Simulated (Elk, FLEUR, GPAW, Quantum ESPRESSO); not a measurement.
Gd3SnC (Pm-3m, 5 atoms in the cell) computed with different codes at matched settings

Self-consistent single point.

```xyz
5
Lattice="4.9475 0.0000 0.0000 0.0000 4.9475 0.0000 0.0000 0.0000 4.9475" Properties=species:S:1:pos:R:3 pbc="T T T"
Gd     2.4737     0.0000     0.0000
Gd     0.0000     2.4737     0.0000
Gd     0.0000     0.0000     2.4737
Sn     2.4737     2.4737     2.4737
C      0.0000     0.0000     0.0000
```
Moments meant for the start (each program seeds them in its own way; μB, in the order of the atoms Gd Gd Gd Sn C): 7.0 7.0 7.0 0.0 0.0.

All programs got the same cell, k-point mesh and kind of occupations, and the same starting moments (in FLEUR's words: jspins = 2; fermiSmearingEnergy = 0.00367493 Htr; mesh (inpgen div1-3) = 5 5 5); potentials, basis and cutoffs are each program's usual ones.

| code | model | size of the net moment (μB/atom) | cutoff |
|---|---|---|---|
| FLEUR | LDA (Vosko-Wilk-Nusair), all-electron FLAPW (FLEUR), scalar-relativistic valence | 4.23 | Kmax 3.8 1/bohr |
| GPAW | LDA (Perdew-Wang 92), GPAW PAW datasets LDA (gpaw-data 1.0.1) | 4.24 | 900 eV |
| Quantum ESPRESSO | LDA (PZ), SSSP 1.1.2 efficiency (PBE) pseudopotentials | 2.80 | 50 Ry |
| Elk | LDA (PW92), all-electron FP-LAPW, Elk's shipped species files, APW+lo basis with extra local orbitals | 4.20 | rgkmax 7.5 |

The net moments differ, which can mean other magnetic states; other values may part for that reason too.

The spread over the programs that give each value: size of the net moment within 1.44 μB/atom.

The starting cell comes from a database of computed structures (which also holds hypothetical and non-ambient phases and stackings), without a prior relaxation at this level. On FLEUR's run: Spin-orbit coupling is off. The magnetic order is the one reached from the typed start; others were not searched systematically. With U or open f shells several self-consistent states can exist. The f electrons are in the valence without U or exact exchange, which can misplace them near the Fermi level. Spin-orbit terms, which matter for f shells, are left out. Values depend on the basis (sphere radii, cutoffs, local orbitals), which need not be converged.

Task: Why do the programs differ, and what cannot be compared?

Result: Quantum ESPRESSO's run ended in another magnetic solution than the other three: 2.80 against 4.20 to 4.24 μB/atom, with the Gd moments still parallel. Its moment is therefore no measure of how well the programs agree, and these runs don't show why it ended there. The small differences among the other three can come from the potentials, where these differ, and from what each basis and cutoff leave unconverged. The zero of total energies and Fermi levels follows the potentials and each program's conventions, so they are not compared here. FLEUR and Elk treat all electrons, but the usual bases taken here (sphere radii, linearisation, local orbitals, empty states) were not tested for convergence, so the values are no reference for the others. The same LDA comes in different parametrisations, which differ slightly. Site moments depend on each program's spheres or projections; the total moment of the cell does not.

Left out of this page: unnamed code (with a known weakness of the program).
